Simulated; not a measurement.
# Response to strain in CdGa2Se4

The parent structure is CdGa$_{2}$Se$_{4}$ (space group I-4, No. 82).

```yaml
crystal:
  lattice:
    - [-2.86313, 2.86313, 5.39049]
    - [2.86313, -2.86313, 5.39049]
    - [2.86313, 2.86313, -5.39049]
  atoms:
    - { symbol: Se, position: [0.39539, 0.41686, 0.53253] }
    - { symbol: Se, position: [0.58314, 0.11567, 0.97852] }
    - { symbol: Se, position: [0.88433, 0.86285, 0.46747] }
    - { symbol: Se, position: [0.13715, 0.60461, 0.02148] }
    - { symbol: Ga, position: [0.75000, 0.25000, 0.50000] }
    - { symbol: Ga, position: [0.50000, 0.50000, 0.00000] }
    - { symbol: Cd, position: [0.00000, 0.00000, 0.00000] }
```

Cartesian axes are those of the cell as printed.

Strains are applied to the cell and any free atomic positions relax.

Level of theory: PBEsol/PAW, no spin-orbit coupling.

Notes on the quantities. energy relative to the base: free energy F.

```csv
case,band gap,largest internal atomic displacement,shortest interatomic distance,energy relative to the base
base,1.37 eV,–,2.422 Å,0 meV/atom
uniaxial strain ε_xx = −3.00 %,1.32 eV,0.041 Å,…,+3.9 meV/atom
uniaxial strain ε_xx = −2.25 %,1.33 eV,0.031 Å,2.412 Å,+2.2 meV/atom
uniaxial strain ε_xx = −1.50 %,1.34 eV,…,2.415 Å,+1.0 meV/atom
uniaxial strain ε_xx = −0.75 %,…,…,2.418 Å,+0.2 meV/atom
```

Complete the table.


- uniaxial strain ε_xx = −3.00 %, shortest interatomic distance: 2.409 Å
- uniaxial strain ε_xx = −1.50 %, largest internal atomic displacement: 0.021 Å
- uniaxial strain ε_xx = −0.75 %, band gap: 1.36 eV
- uniaxial strain ε_xx = −0.75 %, largest internal atomic displacement: 0.011 Å

Stability against distortions was not tested.
